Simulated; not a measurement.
Starting structure for the (21-33) surface of hcp Be in its 1x1 cell, outermost plane spacing 0.10 Å in the ideal cut.

```yaml
crystal:
  lattice:
    - [4.22522, 0.00000, 0.00000]
    - [0.60530, 5.95307, 0.00000]
    - [0.00000, 0.00000, 26.50000]
  atoms:
    - { symbol: Be, position: [0.33529, 0.90462, 0.30828] }
    - { symbol: Be, position: [0.85080, 0.79637, 0.31223] }
    - { symbol: Be, position: [0.42834, 0.25512, 0.33199] }
    - { symbol: Be, position: [0.94385, 0.14687, 0.33595] }
    - { symbol: Be, position: [0.52139, 0.60562, 0.35571] }
    - { symbol: Be, position: [0.03690, 0.49736, 0.35967] }
    - { symbol: Be, position: [0.61443, 0.95611, 0.37943] }
    - { symbol: Be, position: [0.12994, 0.84786, 0.38338] }
    - { symbol: Be, position: [0.70748, 0.30661, 0.40315] }
    - { symbol: Be, position: [0.22299, 0.19836, 0.40710] }
    - { symbol: Be, position: [0.80053, 0.65711, 0.42687] }
    - { symbol: Be, position: [0.31604, 0.54885, 0.43082] }
    - { symbol: Be, position: [0.89358, 0.00760, 0.45059] }
    - { symbol: Be, position: [0.40908, 0.89935, 0.45454] }
    - { symbol: Be, position: [0.98662, 0.35810, 0.47431] }
    - { symbol: Be, position: [0.50213, 0.24985, 0.47826] }
    - { symbol: Be, position: [0.07967, 0.70860, 0.49802] }
    - { symbol: Be, position: [0.59518, 0.60034, 0.50198] }
    - { symbol: Be, position: [0.17272, 0.05909, 0.52174] }
    - { symbol: Be, position: [0.68822, 0.95084, 0.52569] }
    - { symbol: Be, position: [0.26576, 0.40959, 0.54546] }
    - { symbol: Be, position: [0.78127, 0.30134, 0.54941] }
    - { symbol: Be, position: [0.35881, 0.76008, 0.56918] }
    - { symbol: Be, position: [0.87432, 0.65183, 0.57313] }
    - { symbol: Be, position: [0.45186, 0.11058, 0.59290] }
    - { symbol: Be, position: [0.96737, 0.00233, 0.59685] }
    - { symbol: Be, position: [0.54490, 0.46108, 0.61662] }
    - { symbol: Be, position: [0.06041, 0.35283, 0.62057] }
    - { symbol: Be, position: [0.63795, 0.81157, 0.64033] }
    - { symbol: Be, position: [0.15346, 0.70332, 0.64429] }
    - { symbol: Be, position: [0.73100, 0.16207, 0.66405] }
    - { symbol: Be, position: [0.24651, 0.05382, 0.66801] }
    - { symbol: Be, position: [0.82405, 0.51257, 0.68777] }
    - { symbol: Be, position: [0.33955, 0.40432, 0.69172] }
```

Calculation: PBE (plane waves to 420 eV, PAW).

Slab: 34 atoms, 10.2 Å thick at the start (thin: gaps and levels are the slab's own); k 9x7x1, smearing 0.1 eV, dipole-corrected; all atoms relaxed; start symmetry kept, larger cells not searched; no spin, no spin-orbit, no U.

Problem. Which atoms move most when this structure relaxes, how far, and what energy is gained?

Solution. the energy falls by 0.47 eV. Moves over a fifth of the largest (Å, atoms counted from 1):

```json
[
 {"atom": "Be2", "Δx": "-0.06", "Δy": "0.19", "Δz": "0.11"},
 {"atom": "Be33", "Δx": "0.06", "Δy": "-0.19", "Δz": "-0.11"},
 {"atom": "Be1", "Δx": "-0.03", "Δy": "-0.05", "Δz": "0.15"},
 {"atom": "Be34", "Δx": "0.03", "Δy": "0.05", "Δz": "-0.15"},
 {"atom": "Be6", "Δx": "0.05", "Δy": "0.00", "Δz": "-0.13"},
 {"atom": "Be29", "Δx": "-0.05", "Δy": "0.00", "Δz": "0.13"},
 {"atom": "Be3", "Δx": "0.05", "Δy": "-0.12", "Δz": "0.01"},
 {"atom": "Be32", "Δx": "-0.05", "Δy": "0.12", "Δz": "-0.01"},
 {"atom": "Be4", "Δx": "0.09", "Δy": "-0.02", "Δz": "0.02"},
 {"atom": "Be31", "Δx": "-0.09", "Δy": "0.02", "Δz": "-0.02"},
 {"atom": "Be5", "Δx": "0.05", "Δy": "0.00", "Δz": "-0.07"},
 {"atom": "Be30", "Δx": "-0.05", "Δy": "0.00", "Δz": "0.07"},
 {"atom": "Be7", "Δx": "-0.01", "Δy": "0.03", "Δz": "0.08"},
 {"atom": "Be28", "Δx": "0.01", "Δy": "-0.03", "Δz": "-0.08"},
 {"atom": "Be9", "Δx": "0.01", "Δy": "0.04", "Δz": "-0.05"},
 {"atom": "Be26", "Δx": "-0.01", "Δy": "-0.04", "Δz": "0.05"},
 {"atom": "Be8", "Δx": "-0.01", "Δy": "-0.03", "Δz": "0.04"},
 {"atom": "Be27", "Δx": "0.01", "Δy": "0.03", "Δz": "-0.04"},
 {"atom": "Be14", "Δx": "0.00", "Δy": "-0.02", "Δz": "0.04"},
 {"atom": "Be21", "Δx": "0.00", "Δy": "0.02", "Δz": "-0.04"}
]
```

Path of the relaxation:

| step | E − E_final (eV) | largest force component (eV/Å) |
|---|---|---|
| 1 | 0.475 | 0.660 |
| 2 | 0.097 | 0.226 |
| 4 | 0.007 | 0.053 |
| 6 | 0.000 | 0.018 |
